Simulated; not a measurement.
A computed series for BN: response to strain

Start from BN in the zinc blende structure (space group F-43m, No. 216; a = 3.581 Å). Axes: x, y, z lie along the cube axes.

Strains are applied to the cell and any free atomic positions relax; under biaxial strain the out-of-plane vector relaxes too.

The values are results of LDA (plane waves to 420 eV, PAW, without spin-orbit coupling), not measurements.

```json
[
 {"case": "base", "electron mass": "0.90 mₑ along k, 0.30 mₑ across (at X)", "smallest direct gap": "8.83 eV", "out-of-plane strain": "–", "gap character": "–"},
 {"case": "biaxial strain −3.00 %, plane normal [001], relaxed out of plane", "electron mass": "0.84 mₑ along k, 0.30 mₑ across (at X)", "smallest direct gap": "8.80 eV", "out-of-plane strain": "+1.37 %", "gap character": "indirect, Γ → X"},
 {"case": "biaxial strain −2.50 %, plane normal [001], relaxed out of plane", "electron mass": "0.85 mₑ along k, 0.30 mₑ across (at X)", "smallest direct gap": "8.80 eV", "out-of-plane strain": "+1.15 %", "gap character": "indirect, Γ → X"},
 {"case": "biaxial strain −2.00 %, plane normal [001], relaxed out of plane", "electron mass": "0.86 mₑ along k, 0.30 mₑ across (at X)", "smallest direct gap": "8.81 eV", "out-of-plane strain": "+0.92 %", "gap character": "indirect, Γ → X"},
 {"case": "biaxial strain −1.50 %, plane normal [001], relaxed out of plane", "electron mass": "0.87 mₑ along k, 0.30 mₑ across (at X)", "smallest direct gap": "8.81 eV", "out-of-plane strain": "+0.69 %", "gap character": "indirect, Γ → X"},
 {"case": "biaxial strain −1.00 %, plane normal [001], relaxed out of plane", "electron mass": "0.88 mₑ along k, 0.30 mₑ across (at X)", "smallest direct gap": "8.82 eV", "out-of-plane strain": "+0.46 %", "gap character": "indirect, Γ → X"},
 {"case": "biaxial strain −0.50 %, plane normal [001], relaxed out of plane", "electron mass": "0.89 mₑ along k, 0.30 mₑ across (at X)", "smallest direct gap": "8.82 eV", "out-of-plane strain": "+0.23 %", "gap character": "indirect, Γ → X"},
 {"case": "biaxial strain +0.50 %, plane normal [001], relaxed out of plane", "electron mass": "0.89 mₑ along k, 0.30 mₑ across (at M)", "smallest direct gap": "8.71 eV", "out-of-plane strain": "-0.23 %", "gap character": "indirect, Γ → M"},
 {"case": "biaxial strain +1.50 %, plane normal [001], relaxed out of plane", "electron mass": "0.87 mₑ along k, 0.30 mₑ across (at M)", "smallest direct gap": "8.49 eV", "out-of-plane strain": "-0.70 %", "gap character": "indirect, Γ → M"},
 {"case": "biaxial strain +2.50 %, plane normal [001], relaxed out of plane", "electron mass": "0.85 mₑ along k, 0.30 mₑ across (at M)", "smallest direct gap": "8.27 eV", "out-of-plane strain": "-1.18 %", "gap character": "indirect, Γ → M"}
]
```

Masses are band curvatures over ±0.01 Å⁻¹ around the edge. Along k means along the line from Γ to the band edge. No phonon test of stability was made. Labels are those of the standard path for the cell's own space group: in the strained, tetragonal cells, the cubic X points split into X (in the plane) and M (along the normal).

The program is a first-principles code.
